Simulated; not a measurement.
**wurtzite BeO: the defect F interstitial**

Level of theory: PBE, PAW (plane waves to 420 eV). A 3×2×2 supercell of 96 sites was used; the energies come from a 2×2×2 shifted sampling of its zone. Site at the start: void with 3Be1O nearest. Finite-size and sampling errors can reach tenths of an eV here.  Spin–orbit coupling is left out. Each state is the lowest found from its start.

In at least one state atoms left their starting sites on relaxation (a large move, or an atom on the emptied site), so the name describes the start.

The name describes the start; the neighbours show where the added atom ended.

```json
[
 {"charge": "+1", "moment (μB)": "not spin-polarised", "largest move off a lattice site (Å)": "1.55", "neighbours of the added atom at the end (Å)": "Be 1.61, Be 1.61, O 2.03, Be 2.05, Be 2.29"},
 {"charge": "0", "moment (μB)": "1.0", "largest move off a lattice site (Å)": "0.85", "neighbours of the added atom at the end (Å)": "Be 1.52, Be 1.57, O 1.86"},
 {"charge": "−1", "moment (μB)": "not spin-polarised", "largest move off a lattice site (Å)": "0.24", "neighbours of the added atom at the end (Å)": "Be 1.59, Be 1.59, Be 1.60"}
]
```

No other site or start that was run ended lower by more than 0.1 eV.
